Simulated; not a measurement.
**Refining one setting for Si3N4 (P1, 14 atoms in the cell)**

```xyz
14
Lattice="7.6045 0.0000 0.0000 -3.8023 6.5857 0.0000 0.0000 0.0000 2.9052" Properties=species:S:1:pos:R:3 pbc="T T T"
Si    -1.3593     5.4641     2.1528
Si     5.1786     1.1292     0.6876
Si     2.2119     1.5261     0.7210
Si     1.5739     5.0587     2.1902
Si    -0.2153     2.6412     2.1775
Si     4.0118     3.9437     0.7096
N      0.0128     4.3695     2.2105
N      3.7857     2.1873     0.7465
N      4.8473     4.4130     2.1992
N     -1.0318     2.1838     0.7482
N     -1.4297     6.4093     0.7203
N      5.1813     0.2033     2.1840
N      1.3766     1.9769     2.1767
N      2.4721     4.5942     0.7123
```

Method of the run: HSE06, PAW files made with PBE (plane waves).

The starting cell comes from a database of computed structures (which also holds hypothetical and non-ambient phases and stackings), without a prior relaxation at this level. Its atoms were displaced at random from the sites of space group no. 176. In the base run, forces exceed 1 eV/Å. The program's pressure includes its estimate of the finite-basis (Pulay) stress.

Held fixed: basis.ecutwfc = 420 eV; hamiltonian.xc = hse06; hamiltonian.pseudopotentials = {kind: paw} (the program's default PAW files); scf.occupations.method = fixed.

ΔF is the free energy per atom less that of the last row (3 3 6).

| kpoints.mp_grid.grid | ΔF (meV/atom) | pressure (GPa) | largest force (eV/Å) | gap on the mesh (eV) | k-points |
|---|---|---|---|---|---|
| 1 1 2 | 155.2 | 0.09 | 3.086 | 5.828 | 2 |
| 2 2 3 | 21.4 | -0.32 | 2.798 | 5.773 | 8 |
| 2 2 4 | 4.1 | -0.43 | 2.753 | 5.752 | 12 |
| 3 3 6 | 0.00 | -0.42 | 2.735 | 5.711 | 28 |

Gap on the mesh within 0.05 eV of the last row: from kpoints.mp_grid.grid = 2 2 4 on; the one before it is off by 0.062 eV. Only the last setting checks this, so the series should go further.

Largest force within 0.02 eV/Å of the last row: from kpoints.mp_grid.grid = 2 2 4 on; the one before it is off by 0.063 eV/Å. Only the last setting checks this, so the series should go further.

Gaps are taken between levels on the mesh.

Keys are those of the program.
